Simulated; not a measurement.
A self-consistent single point of SrF₂ (I4mm, 3 atoms in the cell) with the unnamed code.

Method of the run: PBE (plane waves, PAW; the unnamed code).

```
SrF2
1.0
    0.00000     2.88550     2.88550
    2.88550     0.00000     2.88550
    2.88550     2.88550     0.00000
Sr F
1 2
Direct
  0.00866   0.00866   0.99134
  0.25000   0.25000   0.25000
  0.75000   0.75000   0.75000
```

Reference input (self-consistent single point, DFT, PBE, plane waves, default PAW files): basis.ecutwfc = 420 eV; kpoints.mp_grid.grid = 7 7 7; hamiltonian.xc = pbe; hamiltonian.pseudopotentials = {kind: paw} (the program's default PAW files); scf.occupations.method = fermi_dirac; scf.occupations.width = 0.02 eV. This run's input differs from it in these lines:

Unnamed-code input:
```diff
@@ -13,3 +13,3 @@
 kpoints:
-  mp_grid: { grid: [7, 7, 7] }
+  mp_grid: { grid: [6, 6, 6], shift: [0.5, 0.5, 0.5] }
 hamiltonian:
```

Output (repeated stretches shortened):

```
SCF iter   1: F=—  HF=-5167.173783 eV  |F-HF|=—  |Δ(HF+E_count)|=         —  Δρ=4.25e-4  dr2=4.58e-5  ethr=1.77e-3  ⟨swp⟩=9.7  Hψ=6895  notcnv=0
all-band conjugate gradients solve this SCF's bands
preconditioner: auto → none
SCF iter   2: F=—  HF=-5167.175724 eV  |F-HF|=—  |Δ(HF+E_count)|=   1.94e-3  Δρ=4.73e-4  dr2=7.18e-5  ethr=1.91e-7  ⟨swp⟩=4.0  Hψ=3422  notcnv=0
SCF iter   3: F=—  HF=-5167.175744 eV  |F-HF|=—  |Δ(HF+E_count)|=   2.00e-5  Δρ=1.80e-4  dr2=8.78e-6  ethr=1.91e-7  ⟨swp⟩=2.0  Hψ=1386  notcnv=0
SCF iter   4: F=—  HF=-5167.175795 eV  |F-HF|=—  |Δ(HF+E_count)|=   5.09e-5  Δρ=4.24e-5  dr2=1.08e-6  ethr=3.66e-8  ⟨swp⟩=2.0  Hψ=1755  notcnv=0
SCF iter   5: F=—  HF=-5167.175796 eV  |F-HF|=—  |Δ(HF+E_count)|=   6.64e-7  Δρ=3.78e-5  dr2=7.45e-7  ethr=4.49e-9  ⟨swp⟩=2.0  Hψ=1388  notcnv=0
SCF iter   6: F=—  HF=-5167.175796 eV  |F-HF|=—  |Δ(HF+E_count)|=   2.08e-7  Δρ=1.69e-5  dr2=1.53e-7  ethr=3.11e-9  ⟨swp⟩=2.0  Hψ=1324  notcnv=0
SCF iter   7: F=-5167.175796 eV  HF=-5167.175796 eV  |F-HF|=2.33e-8  |Δ(HF+E_count)|=   4.44e-8  Δρ=7.27e-6  dr2=2.69e-8  ethr=4.17e-10  ⟨swp⟩=5.2  Hψ=3884  notcnv=0
SCF 1 converged in 7 iterations: F = -5167.175796 eV  dr2 = 2.69e-8
Free energy (F): -5167.175796 eV
Internal energy: -5167.175796 eV  (E = F + TS)
E sigma→0 (E₀):  -5167.175796 eV
Fermi energy:    6.847276 eV
--- Forces (eV/Å), atoms counted from 1 ---
  atom   1  Sr    -0.00000238    -0.00000238    -0.23370802
  atom   2  F     -0.00000466    -0.00000466     0.11685768
  atom   3  F      0.00000911     0.00000911     0.11686354
--- Stress (GPa, compression-positive) ---
        3.283626      -0.000343      -0.000310
       -0.000343       3.283626      -0.000310
       -0.000310      -0.000310       3.228877
  P = ⅓ Tr σ = 3.2654 GPa (32.654 kbar)
  The stress holds the Pulay correction. Without it, at fixed plane waves, as pw.x and ABINIT print it: P = 2.7770 GPa
```

The run converged in 7 iterations. Against the reference run the free energy hardly moves (within 1 meV/atom), the pressure stays at 3.27 GPa, the largest force stays at 0.234 eV/Å and the gap on the mesh goes from 7.048 to 7.243 eV.

The starting cell has typed, rounded lattice constants, without a prior relaxation at this level. Its lattice was rescaled by up to half a per cent. One atom was moved a little off its site on purpose. The unnamed code's pressure includes its estimate of the finite-basis (Pulay) stress. Another mesh or the band path of this cell gives a smaller gap, so this value is not converged in the mesh.

The mesh has a lower symmetry than the crystal, so small forces and shears that the space group forbids can appear.

The gap on the mesh is larger here because the shifted mesh leaves out Γ, where the reference run has its lowest conduction level.
